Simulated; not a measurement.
For rock-salt YTe, PBEsol (PAW) gives:

* **equilibrium lattice constant a**: 6.080 Å
* **bulk modulus B0**: 68.8 GPa

Problem. What does r²SCAN (PAW) give for the same quantities?

Solution. 
- lattice constant a: 6.166 Å (grows by 1.4 %)
- bulk modulus: 65.9 GPa (falls by 4.2 %)

Changes are worked out from the printed values.

Unless a cell is named, each level is at its own relaxed cell (PBEsol 28.10, r²SCAN 29.30 Å³/atom).

Levels without +SOC leave out spin–orbit coupling, which shifts energies and cells of such heavy elements.

Caveats: the bulk modulus is −V dP/dV from two relaxed cells at ±2 % in volume (PBEsol, r²SCAN); the relaxation could not lower the start's symmetry, so the cell can be a saddle point above a distorted one (PBEsol, r²SCAN). The program's density-functional and Hartree–Fock values are scalar-relativistic unless marked +SOC, with PAW data made under PBE.
